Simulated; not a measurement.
System: rock-salt LuN. Method: PBE-D3(BJ) (PAW).

Settings: plane-wave cutoff 520 eV, scalar-relativistic PAW data made under PBE.

Computed at the level's own relaxed cell.

**Question.** What does this level give for the equilibrium volume per atom and lattice constant a?

**Answer.** 
- equilibrium volume per atom = 13.17 Å³/atom
- lattice constant a = 4.723 Å

Spin–orbit coupling is not included.

Computed values are for the static lattice.

The program is a quantum-chemistry and plane-wave code.
